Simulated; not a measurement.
Start from InP in the zinc blende structure (space group F-43m, No. 216).

```
InP
1.0
    0.00000     2.97977     2.97977
    2.97977     0.00000     2.97977
    2.97977     2.97977     0.00000
P In
1 1
Direct
  0.75000   0.75000   0.75000
  0.00000   0.00000   0.00000
```

Cartesian axes are those of the cell as printed.

Level of theory: PBE, PAW, cutoff 420 eV, spin-orbit coupling left out.

For the base:

The valence-band top at Γ is 0.00, 0.00, 0.00 eV and the band gap is 0.44 eV. The pressure is 0.00 GPa and the volume per atom is 26.46 Å³.

Now apply this change: tensile biaxial strain of 0.48 % in the plane normal to [111], as in epitaxy on a mismatched substrate; the out-of-plane cell vector and the atoms relax.

Question: Predict the new valence-band top at Γ, band gap, pressure and volume per atom.

Answer: The valence-band top at Γ (three highest levels, from the VBM) becomes 0.00, -0.04, -0.04 eV (base: 0.00, 0.00, 0.00 eV); the band gap falls by 0.066 eV to 0.38 eV; the pressure (mean of the normal stresses, compression positive) goes from zero to -0.41 GPa; the volume per atom goes up by 0.18 Å³, from 26.46 Å³ to 26.64 Å³.

No phonon test of stability was made.
